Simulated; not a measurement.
**CuCl, carrier doping**

Consider CuCl in the zinc blende structure (space group F-43m, No. 216; a = 5.424 Å).

Carriers are added at fixed cell with a uniform background; the Fermi–Dirac width is that of 300 K.

Levels (PAW): PBE (420 eV, no spin-orbit coupling); PBEsol (420 eV, no SOC).

The base cell above is that of PBE; each level relaxes its own structures.

```tsv
case	shift of the gap caused by the change, PBE	shift of the gap caused by the change, PBEsol
electrons 5.0×10^20 cm⁻³	-0.01 eV	-0.01 eV
electrons 2.0×10^21 cm⁻³	-0.05 eV	-0.04 eV
electrons 5.0×10^21 cm⁻³	-0.12 eV	[?]
electrons 7.0×10^21 cm⁻³	-0.17 eV	[?]
holes 5.0×10^20 cm⁻³	+0.04 eV	+0.04 eV
holes 2.0×10^21 cm⁻³	+0.18 eV	+0.15 eV
holes 5.0×10^21 cm⁻³	+0.45 eV	[?]
holes 7.0×10^21 cm⁻³	+0.62 eV	[?]
```

Question: What belongs in the blanks?

Answer: 
- electrons 5.0×10^21 cm⁻³, shift of the gap caused by the change, PBEsol: -0.09 eV
- electrons 7.0×10^21 cm⁻³, shift of the gap caused by the change, PBEsol: -0.13 eV
- holes 5.0×10^21 cm⁻³, shift of the gap caused by the change, PBEsol: +0.38 eV
- holes 7.0×10^21 cm⁻³, shift of the gap caused by the change, PBEsol: +0.54 eV

The two levels differ by at most about 0.09 eV. They put the cases in the same order.

Carriers are added with a uniform compensating background; total energy and stress of such cells depend on the potential's zero and are not compared; many-body gap narrowing is missing at this level. No phonon test of stability was made. No Hubbard U is applied. The final runs are not spin-polarised.
